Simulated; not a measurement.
## BeS: tensor shear ε_xy = +1.71 %

Start from BeS in the zinc blende structure (space group F-43m, No. 216; a = 4.876 Å). Axes: x, y, z lie along the cube axes.

Perturbation: a pure shear with ε_xy = ε_yx = 0.0171; the atoms relax in the strained cell.

Level of theory: PBE (PAW; 420 eV plane waves; no spin-orbit coupling). Γ-centred 12×12×12 mesh, Fermi–Dirac width 0.05 eV.

The volume per atom stays 14.49 Å³ and the space group becomes Imm2 (No. 44) (base: F-43m (No. 216)). The shortest interatomic distance falls by 0.014 Å to 2.097 Å and the energy increases by 4.4 meV/atom. The pressure (mean of the normal stresses, compression positive) goes from zero to 0.06 GPa and the band gap shrinks by 0.165 eV (3.15 eV → 2.98 eV). The gap character amounts to indirect, Γ → X and the smallest direct gap drops by 0.346 eV, from 5.61 eV to 5.27 eV. The valence-band top at Γ (three highest levels, from the VBM) becomes 0.00, -0.14, -0.24 eV (base: 0.00, 0.00, 0.00 eV) and the stress (xx, yy, zz, yz, xz, xy; compression positive) amounts to (0.10, 0.10, -0.01, 0.00, 0.00, -2.82) GPa.

Final structure:

```
CELL_PARAMETERS angstrom
      0.04169     2.43806     2.43806
      2.43806     0.04169     2.43806
      2.47975     2.47975     0.00000
ATOMIC_POSITIONS crystal
  Be 0.00173 0.00173 0.99827
  S  0.24827 0.24827 0.25173
```

Stability against distortions was not tested. k-point labels follow each cell's own Brillouin zone.
